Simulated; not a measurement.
PBE against PBEsol: ZnCu2SnSe4

The reference is ZnCu₂SnSe₄ (space group I-4, No. 82; a = 5.7636 Å, c = 11.5260 Å).

(Cell as relaxed with PBE.)

Levels (PAW): PBE (420 eV, no spin-orbit coupling); PBEsol (420 eV, without spin-orbit coupling).

Each level relaxes its own structure.

```json
[
 {"quantity": "volume per atom", "PBE": "23.93 Å³", "PBEsol": "___"},
 {"quantity": "lattice parameter a", "PBE": "5.764 Å", "PBEsol": "___"},
 {"quantity": "lattice parameter c", "PBE": "11.526 Å", "PBEsol": "___"},
 {"quantity": "band gap", "PBE": "zero", "PBEsol": "___"}
]
```

Question: Predict the PBEsol column.

Answer: 
- volume per atom, PBEsol: 22.65 Å³
- lattice parameter a, PBEsol: 5.658 Å
- lattice parameter c, PBEsol: 11.318 Å
- band gap, PBEsol: zero

PBE's volume per atom lies 1.28 Å³ above PBEsol's (5.7 %); PBE's lattice parameter a lies 0.1055 Å above PBEsol's (1.9 %); PBE's lattice parameter c lies 0.208 Å above PBEsol's (1.8 %); the two agree on the band gap. Neither level is exact; PBEsol is the comparison here, not a measurement.

Whether these cells are dynamically stable was not tested. All final runs are without spin polarisation. Gaps under 0.05 eV, about the width of the smearing, are given as zero. A zero or small gap of ZnCu2SnSe4 can be the functional's error rather than a property of the material.
